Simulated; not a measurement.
**What biaxial strain −2.50 %, plane normal [001], relaxed out of plane does to SrO**

The parent structure is SrO in the rock salt structure (space group Fm-3m, No. 225; a = 5.1224 Å). Axes: x, y, z lie along the cube axes.

The change: biaxial strain −2.50 %, plane normal [001], relaxed out of plane (Cartesian); in-plane vectors clamped, the third vector and the atoms free.

Method: DFT with PBEsol, PAW potentials and a 420 eV plane-wave cutoff, no spin-orbit coupling. k-mesh 11×11×11 (Γ-centred); smearing 0.05 eV (Fermi–Dirac).

| quantity | base | changed | shift |
|---|---|---|---|
| volume per atom | 16.80 Å³ | 16.20 Å³ | -0.60 Å³ |
| space group | Fm-3m (No. 225) | I4/mmm (No. 139) | – |
| energy relative to the base (free energy F) | 0 meV/atom | +15 meV/atom | +15 meV/atom |
| pressure (mean of the normal stresses, compression positive) | 0.0 kbar | 40.9 kbar | +40.96 kbar |
| band gap | 3.20 eV | 3.08 eV | -0.12 eV |
| gap character | – | indirect, Γ → X | – |
| smallest direct gap | 3.26 eV | 3.09 eV | -0.175 eV |
| valence-band top at Γ (three highest levels, from the VBM) | 0.00, 0.00, 0.00 eV | 0.00, 0.00, -0.16 eV | – |
| valley order (the lowest conduction-band minima on the path, energy above the VBM, named in the base's zone) | X along ⟨100⟩ 3.20 eV; Γ 3.93 eV | X along [100] 3.08 eV; X along [001] 3.21 eV; Γ 4.10 eV | – |
| out-of-plane strain | – | +1.41 % | – |
| ratio −ε⊥/ε∥ | – | 0.56 | – |
| mean in-plane stress (compression positive) | – | +6.1 GPa | – |

No phonon test of stability was made. Labels are those of the standard path for the cell's own space group.
